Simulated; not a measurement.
# AgCl: response to strain

Consider AgCl in the rock salt structure (space group Fm-3m, No. 225).

```xyz
2
Lattice="0.0000 2.7237 2.7237 2.7237 0.0000 2.7237 2.7237 2.7237 0.0000" Properties=species:S:1:pos:R:3 pbc="T T T"
Ag     0.0000     0.0000     0.0000
Cl     2.7237     2.7237     2.7237
```

Cartesian axes are those of the cell as printed.

Strains are applied to the cell and any free atomic positions relax.

Method: PBEsol/PAW, without spin-orbit coupling.

Notes on the quantities. pressure: mean of the normal stresses, compression positive.

| case | electron mass | smallest direct gap | shortest interatomic distance | pressure |
|---|---|---|---|---|
| base | 0.25 mₑ (at Γ) | 3.03 eV | 2.724 Å | 0.0 kbar |
| uniaxial strain ε_zz = −3.00 % | 0.24 mₑ along z, 0.26 mₑ across (at Γ) | 3.14 eV | 2.642 Å | 19.8 kbar |
| uniaxial strain ε_zz = −1.50 % | – | 3.08 eV | 2.683 Å | 9.2 kbar |
| uniaxial strain ε_zz = −1.00 % | 0.25 mₑ (at Γ) | 3.06 eV | 2.697 Å | 6.0 kbar |
| uniaxial strain ε_zz = −0.50 % | 0.25 mₑ (at Γ) | 3.04 eV | 2.710 Å | 2.9 kbar |
| uniaxial strain ε_zz = +0.50 % | 0.25 mₑ (at Γ) | 3.01 eV | 2.724 Å | -2.8 kbar |
| uniaxial strain ε_zz = +1.00 % | 0.25 mₑ (at Γ) | 3.00 eV | 2.724 Å | -5.4 kbar |
| uniaxial strain ε_zz = +2.00 % | 0.26 mₑ along z, 0.25 mₑ across (at Γ) | 2.97 eV | 2.724 Å | -10.2 kbar |
| uniaxial strain ε_zz = +2.50 % | 0.27 mₑ along z, 0.25 mₑ across (at Γ) | 2.95 eV | 2.724 Å | -12.5 kbar |
| uniaxial strain ε_zz = +3.00 % | 0.27 mₑ along z, 0.25 mₑ across (at Γ) | 2.94 eV | 2.724 Å | -14.6 kbar |

Masses are band curvatures over ±0.01 Å⁻¹ around the edge. Stability against distortions was not tested.
